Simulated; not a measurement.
Point defect Ba on the Zr site + O vacancy in metastable polar orthorhombic ZrO2

Calculation: PBE, PAW (plane waves to 420 eV). Cell: 96 sites, 2×2×2 repeats of a cell of 12 atoms; final energies on a 2×2×2 shifted mesh. Sites at the start: the Zr site; O(2) 2.14 Å away. Charged cells carry a point-charge image correction with potential alignment at far atoms. Dielectric constants: PBE linear response of the host. Finite-size and sampling errors can reach tenths of an eV here.  Spin–orbit coupling is left out. Each state is the lowest found from its start.

Formation energies E_f are given with the Fermi level at the valence-band maximum. Chemical conditions: O-rich (Δμ(O) = 0.00 eV, Δμ(Zr) = -10.19 eV, Δμ(Ba) = -5.65 eV, bounded by BaO2 (I4/mmm); only phases computed here count, gases as isolated molecules at 0 K; BaZrO3 isn't among them, and as a stable compound it would hold Δμ(Ba) lower and raise E_f). Reference phases: Ba: bcc Ba, O: O2 molecule in a box, Zr: hcp Zr.

The name describes the start; the neighbours show where the atoms ended.

Charges with a result: +2, +1, 0. Others weren't obtained, and one of them could lie lower, also by skipping a charge.

```csv
charge,moment (μB),point group,largest move off a lattice site (Å),neighbours of the last Ba atom of the defect at the end (Å),image correction with alignment (eV),"E_f, O-rich (eV)"
+2†,not spin-polarised,–,0.57,"O 2.40, O 2.52, O 2.54, O 2.56, O 2.60, O 2.61, O 2.83",0.01,–
+1†,1.0,–,0.57,"O 2.43, O 2.52, O 2.54, O 2.56, O 2.57, O 2.61, O 2.84",-0.01,–
0,not spin-polarised,C1,0.63,"O 2.40, O 2.52, O 2.54, O 2.58, O 2.61, O 2.63, O 2.84",0.00,2.88
```

† Not settled in this cell, so no level is given: charge +2: a level filled in part, carriers not clearly localised, level within 0.1 eV of a band edge or past it; charge +1: level within 0.1 eV of a band edge or past it.

Point groups are those of the whole cell at tolerances of 0.03 and 0.1 Å ("near" where only the looser one holds); none is given for unsettled states.

Flagged in the runs: a host whose relaxation on this sampling wasn't shown to rest.

All states together cost very roughly 5 core-hours.
